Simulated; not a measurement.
# Response to strain in Ag2O

Take Ag₂O (space group Pn-3m, No. 224; a = 4.707 Å) as the base. Axes: x, y, z lie along the cube axes.

Strains are applied to the cell and any free atomic positions relax.

Level of theory: DFT with PBEsol, PAW potentials and a 420 eV plane-wave cutoff, no SOC.

Notes on the quantities. pressure: mean of the normal stresses, compression positive; energy relative to the base: free energy F.

```csv
change,pressure,shortest interatomic distance,energy relative to the base
base,0.0 GPa,2.038 Å,0 meV/atom
uniaxial strain ε_zz = +0.60 %,-0.5 GPa,2.042 Å,+0.2 meV/atom
uniaxial strain ε_zz = +1.20 %,-1.0 GPa,2.046 Å,+0.7 meV/atom
uniaxial strain ε_zz = +1.80 %,-1.5 GPa,2.050 Å,+1.6 meV/atom
uniaxial strain ε_zz = +2.40 %,-2.0 GPa,2.055 Å,+2.7 meV/atom
uniaxial strain ε_zz = +3.00 %,-2.4 GPa,2.059 Å,+4.2 meV/atom
```

A case with no gap was solved on a k-mesh chosen for an insulator, which is coarse for it. No phonon test of stability was made. No Hubbard U is applied, and correlation can decide whether such a compound is a metal. All final runs are without spin polarisation.
